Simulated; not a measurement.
Model: alpha-Al2O3(0001), fully hydroxylated, (sqrt3 x sqrt3)R30 cell, 3 oxygen layers, lowest OH layer fixed; cell 8.3 x 8.3 Å at 120°; about 4 Å thick over the host's atoms, 18 atoms held. Calculation: PBE-D3(BJ) (plane waves to 420 eV, PAW). Sampling: 1x1x1 k points. The slab states were run without spin polarisation. No spin-orbit coupling. A thicker slab, a larger cell or a denser mesh can move such energies by a tenth of an eV or more. No zero-point or entropy terms are included. Each state was relaxed from one prepared geometry.

One HBr a cell is brought to H2O placed on the surface. Relaxed result near the molecule:

```
atom    x (Å)   y (Å)  z (Å)
------  -----  ------  -----
O(0)    0.825   1.245  6.244
O(2)    3.176   2.776  6.239
O(3)    3.258  -0.001  6.157
O(4)    0.887   4.171  6.173
O(5)    5.622   4.202  6.202
O(6)    5.531   1.301  6.149
O(7)    3.163   5.387  6.164
Al(10)  2.376   1.318  5.283
Al(14)  2.363   4.187  4.932
H(48)   1.021   0.737  7.045
H(50)   4.171   2.692  6.224
H(51)   3.562   0.109  7.095
H(52)   1.245   4.481  7.019
H(54)   5.434   1.021  7.099
O(w0)   2.659   3.107  8.657
H(w1)   1.776   2.883  8.993
H(w2)   2.888   2.939  7.259
Br(b0)  4.521   0.680  9.078
H(b1)   3.271   2.367  8.998
```

Problem. What is the energy change on arrival against the free HBr and the slab before, and how much of it is dispersion?

Solution. -1.01 eV (negative: bound); the D3 term gives -0.27 eV of it. New bond to the water: O(w0)-H(b1) 1.02 Å. The HBr has already dissociated on arrival: its proton has gone to the water, which has passed one of its own, H(w2), to the surface OH at O(2). The energy includes this proton transfer.
